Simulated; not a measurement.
Start of a relaxation of (GaP)6/(GaAs)6 wurtzite (0001) superlattice on GaAs (GaP and GaAs held in this type, which need not be the stable form):

```yaml
crystal:
  lattice:
    - [4.04958, 0.00000, 0.00000]
    - [-2.02479, 3.50704, 0.00000]
    - [0.00000, 0.00000, 38.61603]
  atoms:
    - { symbol: Ga, position: [0.33333, 0.66667, 0.00000] }
    - { symbol: P, position: [0.33333, 0.66667, 0.06035] }
    - { symbol: Ga, position: [0.66667, 0.33333, 0.08025] }
    - { symbol: P, position: [0.66667, 0.33333, 0.14060] }
    - { symbol: Ga, position: [0.33333, 0.66667, 0.16050] }
    - { symbol: P, position: [0.33333, 0.66667, 0.22085] }
    - { symbol: Ga, position: [0.66667, 0.33333, 0.24075] }
    - { symbol: P, position: [0.66667, 0.33333, 0.30110] }
    - { symbol: Ga, position: [0.33333, 0.66667, 0.32100] }
    - { symbol: P, position: [0.33333, 0.66667, 0.38135] }
    - { symbol: Ga, position: [0.66667, 0.33333, 0.40125] }
    - { symbol: P, position: [0.66667, 0.33333, 0.46160] }
    - { symbol: Ga, position: [0.33333, 0.66667, 0.48150] }
    - { symbol: As, position: [0.33333, 0.66667, 0.54649] }
    - { symbol: Ga, position: [0.66667, 0.33333, 0.56792] }
    - { symbol: As, position: [0.66667, 0.33333, 0.63290] }
    - { symbol: Ga, position: [0.33333, 0.66667, 0.65433] }
    - { symbol: As, position: [0.33333, 0.66667, 0.71932] }
    - { symbol: Ga, position: [0.66667, 0.33333, 0.74075] }
    - { symbol: As, position: [0.66667, 0.33333, 0.80574] }
    - { symbol: Ga, position: [0.33333, 0.66667, 0.82717] }
    - { symbol: As, position: [0.33333, 0.66667, 0.89215] }
    - { symbol: Ga, position: [0.66667, 0.33333, 0.91358] }
    - { symbol: As, position: [0.66667, 0.33333, 0.97857] }
```

Calculation: PBE (plane waves to 420 eV, PAW). Spin–orbit coupling is left out. Its k-point mesh 9×9×1, Fermi–Dirac width 0.01 eV.

Held fixed: cell quantities a, b, angles; free forces relaxed under 0.02 eV/Å.

Q: What does it relax into, and how much energy is released?

A: The energy falls by 0.125 eV, and the end has space group P3m1, which the start had and the run cannot lower.

```yaml
crystal:
  lattice:
    - [4.04958, 0.00000, 0.00000]
    - [-2.02479, 3.50704, 0.00000]
    - [0.00000, 0.00000, 38.95359]
  atoms:
    - { symbol: Ga, position: [0.33333, 0.66667, 0.99755] }
    - { symbol: P, position: [0.33333, 0.66667, 0.05917] }
    - { symbol: Ga, position: [0.66667, 0.33333, 0.07850] }
    - { symbol: P, position: [0.66667, 0.33333, 0.14025] }
    - { symbol: Ga, position: [0.33333, 0.66667, 0.15959] }
    - { symbol: P, position: [0.33333, 0.66667, 0.22132] }
    - { symbol: Ga, position: [0.66667, 0.33333, 0.24065] }
    - { symbol: P, position: [0.66667, 0.33333, 0.30239] }
    - { symbol: Ga, position: [0.33333, 0.66667, 0.32172] }
    - { symbol: P, position: [0.33333, 0.66667, 0.38346] }
    - { symbol: Ga, position: [0.66667, 0.33333, 0.40279] }
    - { symbol: P, position: [0.66667, 0.33333, 0.46454] }
    - { symbol: Ga, position: [0.33333, 0.66667, 0.48372] }
    - { symbol: As, position: [0.33333, 0.66667, 0.54783] }
    - { symbol: Ga, position: [0.66667, 0.33333, 0.56940] }
    - { symbol: As, position: [0.66667, 0.33333, 0.63343] }
    - { symbol: Ga, position: [0.33333, 0.66667, 0.65501] }
    - { symbol: As, position: [0.33333, 0.66667, 0.71905] }
    - { symbol: Ga, position: [0.66667, 0.33333, 0.74064] }
    - { symbol: As, position: [0.66667, 0.33333, 0.80467] }
    - { symbol: Ga, position: [0.33333, 0.66667, 0.82627] }
    - { symbol: As, position: [0.33333, 0.66667, 0.89030] }
    - { symbol: Ga, position: [0.66667, 0.33333, 0.91189] }
    - { symbol: As, position: [0.66667, 0.33333, 0.97587] }
```
